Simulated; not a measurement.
zinc blende MgTe, (111) cell, strained to CdTe (MgTe held in this type, which need not be the stable form; held in plane at the lattice of CdTe): strain +1.69 and +1.69 % in plane, -1.34 % along the normal after relaxing.

```
CELL_PARAMETERS angstrom
      4.68105     0.00000     0.00000
     -2.34052     4.05391     0.00000
      0.00000     0.00000    11.12468
ATOMIC_POSITIONS crystal
  Mg 0.00000 0.00000 0.99817
  Te 0.00000 0.00000 0.25183
  Mg 0.33333 0.66667 0.33150
  Te 0.33333 0.66667 0.58517
  Mg 0.66667 0.33333 0.66483
  Te 0.66667 0.33333 0.91850
```

Values marked by level come from PBE (plane waves to 420 eV, PAW); PBE with spin-orbit coupling (plane waves to 420 eV, PAW); HSE06 (plane waves to 420 eV, PAW); HSE06 with spin-orbit coupling (plane waves to 420 eV, PAW). Geometries and values that name no level are of the first. Values not marked SOC have no spin–orbit coupling. Its k-point mesh 9×9×3, Fermi–Dirac width 0.01 eV. HSE06 ran on meshes of its own (6×6×2); its edges and gaps are taken over the mesh and over extra points off it, mostly where PBE has its edges.

All levels ran on one geometry.

```csv
level,mesh,gap (eV),valence edge over the mean potential (eV),conduction edge (eV)
PBE,9×9×3,2.12,-0.42,1.70
HSE06,6×6×2,?,?,?
PBE+SOC,9×9×3,1.91,-0.20,1.71
HSE06+SOC,6×6×2,?,?,?
```

Q: Fill in the missing entries.

A: 
- HSE06, gap (eV): 2.95
- HSE06, valence edge over the mean potential (eV): -0.95
- HSE06, conduction edge (eV): 2.00
- HSE06+SOC, gap (eV): 2.71
- HSE06+SOC, valence edge over the mean potential (eV): -0.71
- HSE06+SOC, conduction edge (eV): 2.01
